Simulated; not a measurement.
Consider a 32-atom cell of (Al,Ga,In)As started in the zinc blende structure, site fractions Al 0.562, Ga 0.250, In 0.188, short-range order -0.08 among the nearest mixed sites of the first mixed sublattice (0 is random, a negative value favours unlike neighbours), space group P1 at the end. Its start:

```
CELL_PARAMETERS angstrom
     -5.82314     5.82239     5.82197
      5.82318    -5.82262     5.82224
      5.82273     5.82221    -5.82220
ATOMIC_POSITIONS crystal
  Al 0.00079 0.24743 0.75464
  In 0.99987 0.50309 0.50069
  Al 0.00158 0.75213 0.24783
  Al 0.24862 0.00276 0.75187
  Al 0.00372 0.00009 0.99923
  Al 0.25554 0.25259 0.49975
  Ga 0.25033 0.49700 0.24832
  Al 0.49927 0.74637 0.74968
  Ga 0.24380 0.74513 0.99694
  In 0.49953 0.00000 0.50359
  Al 0.49830 0.25553 0.24875
  Al 0.74999 0.50334 0.75251
  Ga 0.49940 0.49794 0.99748
  Al 0.75222 0.75169 0.50327
  In 0.75066 0.99676 0.24675
  Ga 0.74713 0.24985 0.99919
  As 0.25072 0.49919 0.99948
  As 0.26603 0.76646 0.76394
  As 0.23457 0.99932 0.50052
  As 0.49811 0.24865 0.99913
  As 0.24736 0.24705 0.24840
  As 0.50080 0.50007 0.75035
  As 0.50080 0.73610 0.50097
  As 0.75143 0.99850 0.98363
  As 0.48563 0.00171 0.23649
  As 0.76523 0.26622 0.76322
  As 0.73509 0.49927 0.50062
  As 0.99735 0.75040 0.99918
  As 0.74987 0.73360 0.25017
  As 0.99989 0.99908 0.75085
  As 0.01566 0.25128 0.51610
  As 0.00069 0.50139 0.23646
```

The mixing enthalpy is taken against the end members in the zinc blende type, relaxed in the same cell and mesh.

These are PBE (plane waves to 420 eV, PAW) values and carry that method's errors. Spin–orbit coupling is left out; PBE gaps are too small against experiment. Its k-point mesh 3×3×3, Fermi–Dirac width 0.01 eV.

| end member | weight | volume per atom (Å³) | PBE gap (eV) |
|---|---|---|---|
| AlAs | 0.562 | 23.52 | 1.51 |
| GaAs | 0.250 | 23.70 | 0.16 |
| InAs | 0.188 | 29.65 | 0.00 |

Q: Predict the alloy's volume, bond lengths, mixing enthalpy and gap.

A: 
- volume per atom: 24.57 Å³
- Al–As bonds (within 1.22 times the sum of covalent radii): 2.488 Å on average, from 2.460 to 2.520 (36)
- As–Ga bonds (within 1.22 times the sum of covalent radii): 2.497 Å on average, from 2.470 to 2.527 (16)
- As–In bonds (within 1.22 times the sum of covalent radii): 2.642 Å on average, from 2.629 to 2.649 (12)
- mixing enthalpy per site of the mixed sublattice: 21 meV
- departure of the mean lattice parameter from Vegard's line: under 0.15 %, inside the noise of the relaxations
- PBE gap over the mesh and listed points off it: 0.83 eV
